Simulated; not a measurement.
LaCoO3, pressure series

Take LaCoO3 (10 atoms a cell; orthorhombic perovskite, Imma, not the rhombohedral phase found at ambient conditions; ferromagnetic) as the base.

Cell and atoms are relaxed at each pressure.

Computed with PBEsol (plane waves to 420 eV, PAW, no spin-orbit coupling).

Computed cases, in order: P = −1 GPa; 0 GPa (base); P = 0.3 GPa; P = 0.7 GPa; P = 1.5 GPa; P = 3 GPa; P = 5 GPa; P = 7.5 GPa; P = 10 GPa.

Question: Between which two neighbouring cases do the magnetic moments vanish or appear?

Answer: Between P = 7.5 GPa (ferromagnetic) and P = 10 GPa (non-magnetic). The whole series: P = −1 GPa: ferromagnetic; 0 GPa (base): ferromagnetic; P = 0.3 GPa: ferromagnetic; P = 0.7 GPa: ferromagnetic; P = 1.5 GPa: ferromagnetic; P = 3 GPa: ferromagnetic; P = 5 GPa: ferromagnetic; P = 7.5 GPa: ferromagnetic; P = 10 GPa: non-magnetic.

The k-mesh was thinned below the usual density for a cell of low symmetry. Relaxations keep the symmetry of their start, so a distortion to a lower symmetry or another phase is not found. The starting moments died away at 10 GPa; a magnetic solution may still exist there. The energies of the ferromagnetic and non-magnetic states were not compared at each pressure, so the step shows where the ferromagnetic solution was lost, not necessarily where the ground state changes. No Hubbard U is applied, and the spin state is the run's own (LaCoO3 ferromagnetic; LaCoO3 non-magnetic); real LaCoO3 is a non-magnetic, low-spin insulator at low temperature.

The program is a code for electronic structure.
